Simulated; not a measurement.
ZrN: alloy series

Take ZrN in the rock salt structure (space group Fm-3m, No. 225) as the base.

```xyz
2
Lattice="0.0000 2.2976 2.2976 2.2976 0.0000 2.2976 2.2976 2.2976 0.0000" Properties=species:S:1:pos:R:3 pbc="T T T"
N      0.0000     0.0000     0.0000
Zr     2.2976     2.2976     2.2976
```

The other end (x = 1) is YN in the rock salt structure (space group Fm-3m, No. 225): 14.76 Å³/atom, gap 0.21 eV.

Y replaces a fraction x of Zr; each row is one arrangement (x, atoms in the cell, starting space group or random), fully relaxed.

Level of theory: PBE, without spin-orbit coupling, earlier PAW set.

Notes on the quantities. deviation of the volume from the linear: Vegard-type) interpolation; mixing energy: to 0.01 eV only: unlike meshes or grids.

```tsv
case	deviation of the volume from the linear	shortest interatomic distance	mixing energy	density
base	–	2.298 Å	–	7.20 g/cm³
x(Y) = 0.25, 8 atoms, I4/mmm	-1.0 %	2.294 Å	+0.02 eV/atom	6.86 g/cm³
x(Y) = 0.25, 8 atoms, C2/m	-1.0 %	2.269 Å	0.00 eV/atom	6.87 g/cm³
x(Y) = 0.5, 8 atoms, C2/m	-1.5 %	2.282 Å	-0.01 eV/atom	6.52 g/cm³
x(Y) = 0.75, 8 atoms, Pm-3m	-1.1 %	2.407 Å	+0.01 eV/atom	6.16 g/cm³
```

Each cell is one ordered arrangement of few atoms, which overstates ordering effects compared with a random alloy. No phonon test of stability was made. All final runs are without spin polarisation. An odd electron count without spin: YZr3N4, ZrN and Y3ZrN4. A zero or small gap of YN can be the functional's error rather than a property of the material.
